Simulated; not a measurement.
**Response to strain in Sr**

The parent structure is Sr in the fcc (Cu type) structure (space group Fm-3m, No. 225; a = 5.923 Å).

Strains are applied to the cell and any free atomic positions relax.

The values are results of an electronic-structure code, PBEsol, PAW, cutoff 420 eV, scalar-relativistic without spin-orbit coupling, not measurements.

Notes on the quantities. energy relative to the base: free energy F.

| change | energy relative to the base | pressure | volume per atom |
|---|---|---|---|
| base | 0 meV/atom | 0.0 GPa | 51.93 Å³ |
| isotropic strain −2.50 % | +12 meV/atom | 1.1 GPa | 48.14 Å³ |
| isotropic strain −2.00 % | +7.6 meV/atom | 0.8 GPa | 48.88 Å³ |
| isotropic strain −1.50 % | (withheld) | (withheld) | 49.63 Å³ |
| isotropic strain −1.00 % | +1.8 meV/atom | 0.4 GPa | 50.39 Å³ |
| isotropic strain +0.50 % | +0.4 meV/atom | -0.2 GPa | 52.72 Å³ |
| isotropic strain +1.00 % | +1.8 meV/atom | -0.3 GPa | 53.51 Å³ |
| isotropic strain +1.50 % | +3.9 meV/atom | -0.5 GPa | 54.31 Å³ |
| isotropic strain +2.00 % | +6.8 meV/atom | -0.7 GPa | 55.11 Å³ |
| isotropic strain +2.50 % | +11 meV/atom | -0.8 GPa | 55.93 Å³ |

Question: Fill in the withheld entries from the trend.

Answer: 
- isotropic strain −1.50 %, energy relative to the base: +4.2 meV/atom
- isotropic strain −1.50 %, pressure: 0.6 GPa

Stability against distortions was not tested.
